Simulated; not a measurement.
Take Si in the diamond structure (space group Fd-3m, No. 227; a = 5.470 Å) as the base. Axes: x, y, z lie along the cube axes.

Computed with an electronic-structure code, PBE, PAW, cutoff 420 eV, no spin-orbit coupling.

Strains are applied to the cell and any free atomic positions relax; under biaxial strain the out-of-plane vector relaxes too.

One change was made to it. Results:

The valence-band top at Γ (three highest levels, from the VBM) becomes 0.00, -0.34, -0.34 eV (base: 0.00, 0.00, 0.00 eV); the band gap decreases by 0.468 eV, from 0.61 eV to 0.15 eV.

Which of these changes matches the shifts?
A. biaxial strain −0.50 %, plane normal [001], relaxed out of plane
B. biaxial strain +3.00 %, plane normal [001], relaxed out of plane
C. biaxial strain +2.50 %, plane normal [001], relaxed out of plane
D. biaxial strain −3.00 %, plane normal [001], relaxed out of plane

B, biaxial strain +3.00 %, plane normal [001], relaxed out of plane. For comparison, the band gap in the other runs: biaxial strain −3.00 %, plane normal [001], relaxed out of plane gives 0.26 eV; biaxial strain +2.50 %, plane normal [001], relaxed out of plane gives 0.22 eV; biaxial strain −0.50 %, plane normal [001], relaxed out of plane gives 0.56 eV.

Whether these cells are dynamically stable was not tested. The zero or small gap of Si under biaxial strain +3.00 %, plane normal [001], relaxed out of plane, Si under biaxial strain −3.00 %, plane normal [001], relaxed out of plane and Si under biaxial strain +2.50 %, plane normal [001], relaxed out of plane can change with the level of theory.
